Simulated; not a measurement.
# Quick settings and what they miss: a (001) slab of Al3GaN4 (cut from a parent of space group no. 215; 16 atoms in the cell)

Self-consistent single point.

```yaml
crystal:
  lattice:
    - [4.40144, 0.00000, 0.00000]
    - [0.00000, 4.40144, 0.00000]
    - [0.00000, 0.00000, 21.67680]
  atoms:
    - { symbol: Al, position: [0.52370, 0.48807, 0.47290] }
    - { symbol: Al, position: [0.99333, 0.51074, 0.37128] }
    - { symbol: Al, position: [0.50500, 0.99914, 0.37394] }
    - { symbol: Al, position: [0.49845, 0.51653, 0.67656] }
    - { symbol: Al, position: [0.00015, 0.48028, 0.57426] }
    - { symbol: Al, position: [0.48093, 0.96872, 0.57789] }
    - { symbol: Ga, position: [0.98234, 0.03102, 0.47257] }
    - { symbol: Ga, position: [0.98194, 0.99329, 0.67785] }
    - { symbol: N, position: [0.73781, 0.76880, 0.32201] }
    - { symbol: N, position: [0.77578, 0.26056, 0.41986] }
    - { symbol: N, position: [0.24864, 0.24822, 0.32777] }
    - { symbol: N, position: [0.26050, 0.72945, 0.41576] }
    - { symbol: N, position: [0.74800, 0.75549, 0.52866] }
    - { symbol: N, position: [0.74247, 0.25862, 0.62821] }
    - { symbol: N, position: [0.27470, 0.25329, 0.52355] }
    - { symbol: N, position: [0.24627, 0.73777, 0.62745] }
```

Computed with PBEsol, PAW files made with PBE (plane waves).

Base settings: basis.ecutwfc = 30.9 Ry; kpoints.mp_grid.grid = 6 6 1; hamiltonian.xc = pbesol; hamiltonian.pseudopotentials = {kind: paw} (the program's default PAW files); scf.occupations.method = methfessel_paxton; scf.occupations.width = 0.0147 Ry; efield.axis = 3; efield.dipole_correction = true.

Tight run (finer mesh or higher cutoff; not a proven limit): basis.ecutwfc: 30.9 Ry → 43.4 Ry; kpoints.mp_grid.grid: 6 6 1 → 9 9 1; scf.convergence.dr2_threshold: default (1e-07 eV) → 1e-09 eV. It gave Fermi level (on the code's own zero) -0.37 eV; largest force (vector length) 3.820 eV/Å.

Quick runs, as changes from the base:
- A: the base itself
- B: basis.ecutwfc: 30.9 Ry → 21.7 Ry; kpoints.mp_grid.grid: 6 6 1 → 4 4 1; hamiltonian.xc: pbesol → lda; scf.occupations.method: methfessel_paxton → fermi_dirac; scf.occupations.width: 0.0147 Ry → 0.0367 Ry [LDA (PW92)]
- C: basis.ecutwfc: 30.9 Ry → 15.4 Ry; kpoints.mp_grid.grid: 6 6 1 → 4 4 1; scf.occupations.method: methfessel_paxton → cold; scf.convergence.dr2_threshold: default (1e-07 eV) → 0.001 eV
- D: basis.ecutwfc: 30.9 Ry → 18.4 Ry
- E: basis.ecutwfc: 30.9 Ry → 15.4 Ry; kpoints.mp_grid.grid: 6 6 1 → 2 2 1; scf.occupations.method: methfessel_paxton → gaussian; scf.occupations.width: 0.0147 Ry → 0.02 Ry
- F: basis.ecutwfc: 30.9 Ry → 24.6 Ry; kpoints.mp_grid.grid: 6 6 1 → 2 2 1; scf.occupations.method: methfessel_paxton → gaussian

Energies are extrapolated to zero smearing width, which holds to low order in the width alone.

Dashes: energy of B, another energy zero; time of B, C, E, F, under 30 s.

† marks runs with another functional, U, potentials or spin treatment: their distance from the tight run is not a convergence error alone.

The count of work is k-points × plane waves × bands × iterations; it is no time. Core times come from one kind of shared machine and are given to one figure; runs under 30 s give none.

The starting cell comes from a database of computed structures (which also holds hypothetical and non-ambient phases and stackings), without a prior relaxation at this level. The slab is cut from that crystal, and its faces are unrelaxed. Its atoms were displaced at random. Spin polarisation is off, though cut faces can carry moments; the slab shows no gap. In the base run, forces exceed 1 eV/Å.

```tsv
run	energy less tight (meV/atom)	largest miss in a force vector (eV/Å)	count of work / tight	core time / tight (rough)
A	1.4	0.011	0.24	0.2
B†	–	0.412	0.050	–
C	1774.2	0.586	0.030	–
D	537.5	0.316	0.10	0.08
E	1753.2	0.483	0.014	–
F	35.1	0.345	0.026	–
```

Among the runs at the tight run's level, the energy misses run from 1.4 to 1774.2 meV/atom.

Keys are those of the program.
